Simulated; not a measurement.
Start of a relaxation of rock-salt TiN (1 1 1) on LiTaO3 (0 0 1) (film strained to the substrate, started from cuts of the bulks and a machine-learned relaxation), prepared with a machine-learned potential:

```xyz
54
Lattice="5.1914 0.0000 -0.0621 2.5957 4.4959 0.0686 -1.6095 2.1067 24.2012" Properties=species:S:1:pos:R:3 pbc="T T T"
Li     4.7132     2.7542    13.6665
Li     2.0996     4.6595     2.3223
Ta     2.1668     4.3064    13.4309
Ta     2.1019     1.6971     1.7396
O      1.1986     0.4036     0.4875
O      3.6885     1.7036     0.4935
O      1.3507     3.1933     0.5793
O      5.3546     4.6815     2.9353
O      0.4981     1.8259     2.9208
O      3.0638     2.9665     2.9429
Li     2.1586     1.5916     4.8124
Li     4.7468     3.0290     7.0509
Ta     4.7303     3.1227     4.0005
Ta     2.1597     4.5498     6.3840
O      1.1543     3.2709     5.2643
O      3.8018     4.3661     5.2929
O      4.1261     1.6203     5.2117
O      2.7883     3.0509     7.5881
O      5.7664     4.7022     7.5685
O      0.5213     1.3102     7.5757
Li     2.1983     4.4496     9.4633
Li     2.1693     1.4024    11.6685
Ta     2.1778     1.4802     8.6190
Ta     4.7956     2.9071    10.9308
O      3.7745     1.6406     9.8593
O      1.2425     2.7147     9.9484
O      4.1741     4.4806     9.9263
O      0.1755     1.4001    12.2492
O      3.2096     3.1234    12.2407
O      5.7599     4.1660    12.2323
N      2.9206     2.8031    14.8441
N      5.6808     4.1410    14.8605
N      2.8725     5.5888    14.9207
N      2.1066     4.1074    17.2945
N      4.7011     5.6070    17.2920
N      4.7030     2.6068    17.2117
N      1.2614     5.5404    19.7866
N      1.2624     2.5404    19.7193
N      3.8560     4.0408    19.7226
N      3.0213     2.4769    22.1533
N      0.4231     3.9728    22.2482
N      3.0163     5.4703    22.2188
Ti     6.3848     5.6547    15.9868
Ti     1.2459     2.6177    15.9745
Ti     3.8598     4.1557    15.9978
Ti     2.9802     2.5769    18.4451
Ti     5.5776     4.0700    18.4469
Ti     2.9757     5.5719    18.5087
Ti     2.1327     4.0088    20.9430
Ti     4.7348     5.5019    20.9439
Ti    -0.4545     2.5138    20.9421
Ti     1.3229     5.4801    23.3831
Ti     1.3265     2.4014    23.3045
Ti     3.8552     3.9504    23.3220
```

These are PBE (plane waves to 420 eV, PAW) values and carry that method's errors. Scalar-relativistic, without spin–orbit coupling; the runs are not spin-polarised. Its k-point mesh 6×6×1, Fermi–Dirac width 0.05 eV.

Held fixed: cell quantities a, b, gamma; free forces relaxed under 0.04 eV/Å.

Question: What does it relax into, and how much energy is released?

Answer: The energy falls by 1.200 eV, and the end has space group P1.

```xyz
54
Lattice="5.1916 -0.0005 -0.0442 2.5961 4.4948 0.1094 -1.5272 2.2791 24.1481" Properties=species:S:1:pos:R:3 pbc="T T T"
Li     4.7825     2.8680    13.6684
Li     2.1055     4.6783     3.4428
Ta     2.1877     4.3724    13.6437
Ta     2.0939     1.7268     1.7895
O      1.2739     0.3915     0.3056
O      3.6894     1.7574     0.3420
O      1.2963     3.1617     0.3868
O      5.3590     4.7006     2.8329
O      0.4774     1.8704     2.7909
O      3.0603     3.0194     2.8045
Li     2.1246     1.6142     5.5849
Li     4.7384     3.0454     7.8923
Ta     4.7065     3.1591     4.0298
Ta     2.1304     4.5883     6.4336
O      1.1591     3.3570     5.0995
O      3.7012     4.4299     5.1108
O      4.0961     1.5982     5.0223
O      2.7778     3.0231     7.3879
O      5.6798     4.7728     7.4129
O      0.5527     1.3863     7.3584
Li     2.1638     4.4663    10.5770
Li     2.1757     1.4253    11.9887
Ta     2.1490     1.5236     8.6465
Ta     4.7638     2.9538    10.9786
O      3.7805     1.7052     9.6850
O      1.1618     2.7893     9.7401
O      4.1279     4.4742     9.7611
O      0.1563     1.4002    12.0499
O      3.1649     3.1858    12.0737
O      5.8050     4.1839    12.0783
N      3.0262     2.9289    14.7536
N      5.7548     4.3216    14.7690
N      3.0006     5.7592    14.8392
N      2.2169     4.2639    17.2337
N      4.8166     5.7614    17.2426
N      4.8158     2.7684    17.1496
N      1.3785     5.6900    19.7134
N      1.3773     2.6962    19.6263
N      3.9771     4.1913    19.6481
N      3.1321     2.6279    22.0685
N      0.5462     4.1180    22.1625
N      3.1298     5.6120    22.1517
Ti     6.4673     5.8702    15.9991
Ti     1.3119     2.7141    15.9510
Ti     4.0300     4.3203    15.9785
Ti     3.1025     2.7002    18.3525
Ti     5.6596     4.2363    18.3892
Ti     3.1152     5.7527    18.4388
Ti     2.2791     4.1589    20.8795
Ti     4.8464     5.6685    20.9676
Ti    -0.3413     2.6366    20.9161
Ti     1.4520     5.6245    23.3394
Ti     1.4442     2.5433    23.2464
Ti     3.9398     4.0896    23.2727
```
